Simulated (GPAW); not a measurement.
Worked example: self-consistent single point of Re in a hypothetical double-hcp stacking (P6_3/mmc, 4 atoms in the cell; real rhenium is hcp, with 2 atoms in the cell) in GPAW.

Method: PBE, GPAW PAW datasets PBE (gpaw-data 1.0.1) (plane waves; GPAW 25.7.0).

The change in words: lattice scaled by 0.98. Reference geometry:
```
CELL_PARAMETERS angstrom
      2.76833     0.00000     0.00000
     -1.38416     2.39744     0.00000
      0.00000     0.00000     8.94511
ATOMIC_POSITIONS crystal
  Re 0.00000 0.00000 0.00000
  Re 0.00000 0.00000 0.50000
  Re 0.33333 0.66667 0.25000
  Re 0.66667 0.33333 0.75000
```

Reference input (self-consistent single point, DFT PBE, plane waves, GPAW PAW datasets PBE (gpaw-data 1.0.1)): mode = pw; ecut = 550 eV; xc = PBE; kpts = 11 11 3; mesh shift (steps) = 0 0 0; occupations.name = fermi-dirac; occupations.width = 0.05 eV; nbands = -10; convergence.density = 1e-05 e/electron; convergence.energy = 1e-05 eV/electron; symmetry.symmorphic = false; symmetry.tolerance = 0.0005. This run's input differs from it in these lines:

```diff
@@ -5,5 +5,5 @@
 atoms = Atoms(['Re', 'Re', 'Re', 'Re'],
-              cell=[[2.768326, 0.000000, 0.000000],
-                    [-1.384163, 2.397441, 0.000000],
-                    [0.000000, 0.000000, 8.945107]],
+              cell=[[2.712959, 0.000000, 0.000000],
+                    [-1.356480, 2.349492, 0.000000],
+                    [0.000000, 0.000000, 8.766205]],
               scaled_positions=[[0.000000, 0.000000, 0.000000],
```

The program printed (abridged):

```
     iter     time        total  log10-change:
                         energy   eigst   dens
iter:   1 --:--:--   -46.956631
iter:   2 --:--:--   -46.964029   -0.87  -1.38
iter:   3 --:--:--   -49.246905   -1.22  -1.38
iter:   4 --:--:--   -47.151065   -0.37  -1.14
iter:   5 --:--:--   -47.268318   -1.77  -1.59
   [... 5 lines left out ...]
iter:  11 --:--:--   -46.326985   -3.95  -2.66
iter:  12 --:--:--   -46.327199   -3.17  -2.76
iter:  13 --:--:--   -46.328143   -4.62  -2.92
iter:  14 --:--:--   -46.327984   -4.90  -3.51
iter:  15 --:--:--   -46.328109c  -5.31  -3.52
iter:  16 --:--:--   -46.328102c  -6.10  -3.80
iter:  17 --:--:--   -46.328087c  -5.90  -3.87
iter:  18 --:--:--   -46.328088c  -6.73  -3.93
iter:  19 --:--:--   -46.328102c  -6.20  -3.95
iter:  20 --:--:--   -46.328102c  -6.83  -4.06
iter:  21 --:--:--   -46.328088c  -6.31  -4.04
iter:  22 --:--:--   -46.328087c  -7.44c -4.55
iter:  23 --:--:--   -46.328088c  -8.28c -4.67
iter:  24 --:--:--   -46.328088c  -8.04c -4.77
iter:  25 --:--:--   -46.328088c  -8.11c -4.88
iter:  26 --:--:--   -46.328088c  -8.46c -4.95
iter:  27 --:--:--   -46.328088c  -8.56c -4.98
iter:  28 --:--:--   -46.328088c  -9.06c -5.29c
Converged after 28 iterations.

Dipole moment: (0.000000, -0.000000, 0.000000) |e|*Ang

Energy contributions relative to reference atoms: (reference = -1814750.222063)

Kinetic:        +54.439400
Potential:      -55.074834
External:        +0.000000
XC:             -45.922507
Entropy (-ST):   -0.023695
Local:           +0.241700
SIC:             +0.000000
--------------------------
Free energy:    -46.339936
Extrapolated:   -46.328088

Showing only first 2 kpts
 Kpt  Band  Eigenvalues  Occupancy
  0    24     14.09756    2.00000
  0    25     14.21897    2.00000
  0    26     14.21899    2.00000
  0    27     16.05614    0.00001

  1    24     13.90914    2.00000
  1    25     14.00021    2.00000
  1    26     14.00022    2.00000
  1    27     15.16200    1.98954

Fermi level: 15.42442

No gap
No difference between direct/indirect transitions
Energy (eV): -46.328088

Forces in eV/Ang:
  0 Re    0.00000    0.00000    0.00000
  1 Re    0.00000   -0.00000    0.00000
  2 Re    0.00000   -0.00000    0.00000
  3 Re   -0.00000    0.00000    0.00000

Stress tensor:
    -0.171390    -0.000000     0.000000
    -0.000000    -0.171390    -0.000000
     0.000000    -0.000000    -0.173339
Stress (GPa, Voigt): [-27.4597 -27.4597 -27.772   -0.       0.      -0.    ]
```

The run converged in 28 iterations. GPAW prints stress with tension positive. Against the reference run the free energy rises by 77.4 meV/atom and the pressure goes from 1.81 to 27.56 GPa.

The starting cell comes from a database of computed structures (which also holds hypothetical and non-ambient phases and stackings), without a prior relaxation at this level. Its lattice was rescaled by a random factor within 2.5 % of one. For this run, on top of that: lattice scaled by 0.98. Spin polarisation is off. With a pressure of about 28 GPa the cell is away from its equilibrium volume at this level.

Cost on one core of a shared machine: roughly 30 s.
